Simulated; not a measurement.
Structures of equal composition on the (110) surface of germanium: C on one of 2 surface atoms, no caps; C on one of 2 atoms under the surface, no caps. The slabs share one bottom face, and each structure is named by its start. These are constructed structures in small cells; real faces may alloy, dewet or reconstruct in larger ones, and not all known structures of the face are among them. Slabs of about 15 Å, Fermi-Dirac smearing of 0.025 eV. Bottom of the slabs: built like the top, H on every dangling bond, free. Relaxed from the named starts with such symmetry as they have, on meshes of like density; energies extrapolated to zero smearing; spin only where a row says so; no spin-orbit coupling, no U. Brackets mark spin-polarised runs, whose order is one that fits the cell. Where a second, spin-polarised start was run, the lower counts.

All values below come from PBE (plane waves to 420 eV, PAW).

### Question
Put the candidates in order of energy per 1x1 cell, lowest first, for PBE.

### Answer
C on one of 2 atoms under the surface, no caps (0.000 eV (1 C–Ge, 1 Ge–Ge bonds formed; like top atoms buckled by 0.9 Å), a narrow gap of 0.21 eV by band count), C on one of 2 surface atoms, no caps (0.167 eV (1 C–Ge bonds formed), no gap on the mesh)
